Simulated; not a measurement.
## Hypothetical wurtzite BeS, pressure series

Start from BeS in the wurtzite structure (space group P6_3mc, No. 186; a hypothetical phase, not in the database extracts checked).

```
BeS
1.0
    3.41183     0.00000     0.00000
   -1.70591     2.95473     0.00000
    0.00000     0.00000     5.62475
Be S
2 2
Direct
  0.66667   0.33333   0.99957
  0.33333   0.66667   0.49957
  0.66667   0.33333   0.62563
  0.33333   0.66667   0.12563
```

Cell and atoms are relaxed at each pressure.

Method: DFT with PBEsol, PAW potentials and a 420 eV plane-wave cutoff, no spin-orbit coupling.

```csv
change,band gap,shortest interatomic distance,electron mass,density,smallest direct gap
base,3.44 eV,2.094 Å,"0.30 mₑ along c, 0.51 mₑ across (at K)",2.41 g/cm³,5.01 eV
pressure −2 GPa,3.52 eV,2.108 Å,"0.31 mₑ along c, 0.53 mₑ across (at K)",2.35 g/cm³,4.98 eV
pressure −1 GPa,3.48 eV,2.101 Å,"0.30 mₑ along c, 0.51 mₑ across (at K)",[?],5.01 eV
pressure 0.3 GPa,3.42 eV,2.091 Å,"0.30 mₑ along c, 0.51 mₑ across (at K)",2.41 g/cm³,5.01 eV
pressure 0.7 GPa,3.41 eV,2.089 Å,"0.31 mₑ along c, 0.52 mₑ across (at K)",2.42 g/cm³,5.01 eV
pressure 1.5 GPa,3.38 eV,2.083 Å,"0.30 mₑ along c, 0.50 mₑ across (at K)",2.44 g/cm³,5.01 eV
pressure 3 GPa,3.32 eV,2.073 Å,"0.30 mₑ along c, 0.50 mₑ across (at K)",2.48 g/cm³,5.01 eV
pressure 5 GPa,3.24 eV,2.061 Å,"0.29 mₑ along c, 0.49 mₑ across (at K)",2.52 g/cm³,5.02 eV
pressure 7.5 GPa,3.16 eV,2.047 Å,"0.29 mₑ along c, 0.49 mₑ across (at K)",2.58 g/cm³,5.02 eV
pressure 10 GPa,3.07 eV,2.034 Å,"0.29 mₑ along c, 0.48 mₑ across (at K)",[?],5.01 eV
```

Task: What belongs in the blanks?

Result: 
- pressure −1 GPa, density: 2.38 g/cm³
- pressure 10 GPa, density: 2.63 g/cm³

Load acts through the strain it causes; cell and atoms are relaxed under it. Masses are band curvatures over ±0.01 Å⁻¹ around the edge. Whether these cells are dynamically stable was not tested. No other phases were tried under pressure.
